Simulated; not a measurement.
The complex Mo vacancy + W on the Mo site in bcc Mo (the Mo site; Mo 2.74 Å away) and its isolated parts, neutral cells.

Level of theory: PBE, PAW (plane waves to 420 eV). Details: 54-site cell; 4×4×4 shifted k-points; no spin–orbit coupling; not converged in cell size; the relaxation kept the symmetry of the starting site.

```csv
defect,charge,"E_f, elements as references (eV)"
Mo vacancy,0,2.96
W on the Mo site,0,-0.01
Mo vacancy + W on the Mo site,0,2.98
```

Binding energy, the parts less the complex: 2.96 + -0.01 − (2.98) = -0.03 eV, within the error of this cell, so no clear binding.
